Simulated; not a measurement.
```yaml
crystal:
  lattice:
    - [4.04958, 0.00000, 0.00000]
    - [-2.02479, 3.50704, 0.00000]
    - [0.00000, 0.00000, 51.93146]
  atoms:
    - { symbol: Ga, position: [0.33333, 0.66667, 0.99771] }
    - { symbol: P, position: [0.33333, 0.66667, 0.04393] }
    - { symbol: Ga, position: [0.66667, 0.33333, 0.05843] }
    - { symbol: P, position: [0.66667, 0.33333, 0.10471] }
    - { symbol: Ga, position: [0.33333, 0.66667, 0.11918] }
    - { symbol: P, position: [0.33333, 0.66667, 0.16546] }
    - { symbol: Ga, position: [0.66667, 0.33333, 0.17993] }
    - { symbol: P, position: [0.66667, 0.33333, 0.22621] }
    - { symbol: Ga, position: [0.33333, 0.66667, 0.24068] }
    - { symbol: P, position: [0.33333, 0.66667, 0.28696] }
    - { symbol: Ga, position: [0.66667, 0.33333, 0.30143] }
    - { symbol: P, position: [0.66667, 0.33333, 0.34771] }
    - { symbol: Ga, position: [0.33333, 0.66667, 0.36218] }
    - { symbol: P, position: [0.33333, 0.66667, 0.40846] }
    - { symbol: Ga, position: [0.66667, 0.33333, 0.42294] }
    - { symbol: P, position: [0.66667, 0.33333, 0.46925] }
    - { symbol: Ga, position: [0.33333, 0.66667, 0.48362] }
    - { symbol: As, position: [0.33333, 0.66667, 0.53173] }
    - { symbol: Ga, position: [0.66667, 0.33333, 0.54791] }
    - { symbol: As, position: [0.66667, 0.33333, 0.59595] }
    - { symbol: Ga, position: [0.33333, 0.66667, 0.61215] }
    - { symbol: As, position: [0.33333, 0.66667, 0.66019] }
    - { symbol: Ga, position: [0.66667, 0.33333, 0.67640] }
    - { symbol: As, position: [0.66667, 0.33333, 0.72444] }
    - { symbol: Ga, position: [0.33333, 0.66667, 0.74065] }
    - { symbol: As, position: [0.33333, 0.66667, 0.78870] }
    - { symbol: Ga, position: [0.66667, 0.33333, 0.80491] }
    - { symbol: As, position: [0.66667, 0.33333, 0.85296] }
    - { symbol: Ga, position: [0.33333, 0.66667, 0.86916] }
    - { symbol: As, position: [0.33333, 0.66667, 0.91720] }
    - { symbol: Ga, position: [0.66667, 0.33333, 0.93342] }
    - { symbol: As, position: [0.66667, 0.33333, 0.98140] }
```

Levels used, each named beside its values: PBE (plane waves to 420 eV, PAW); HSE06 (plane waves to 420 eV, PAW). Geometries and values that name no level are of the first. Spin–orbit coupling is left out; PBE gaps are too small against experiment. Its k-point mesh 9×9×1, Fermi–Dirac width 0.01 eV. HSE06 ran on meshes of its own (6×6×3); its edges and gaps are taken over the mesh and over extra points off it, mostly where PBE has its edges.

Problem. This cell holds two materials in layers. Name them, and give its gap and band alignment.

Solution. A (0001) superlattice of 8 layers of GaP and 8 of GaAs (both in the wurtzite type), in-plane lattice that of GaAs; the cell holds Ga16P8As8 (GaP and GaAs held in this type, which need not be the stable form). Offsets are the edge of GaAs less that of GaP.
- strain of bulk GaP held on this lattice, in plane and along the normal: +4.33 %, then -1.32 %
- PBE gap of the superlattice over the mesh and listed points off it: 0.13 eV
- slope of the mean potential energy in GaP: -0.7 MV/cm × e
- slope of the mean potential energy in GaAs: +0.7 MV/cm × e
- valence offset, GaAs less GaP (PBE): +0.39 eV
- valence offset, GaAs less GaP (HSE06 edges on the PBE line-up): +0.43 eV
- conduction offset, GaAs less GaP (HSE06 edges on the PBE line-up): +0.21 eV
- alignment (HSE06 edges on the PBE line-up): type II (staggered)
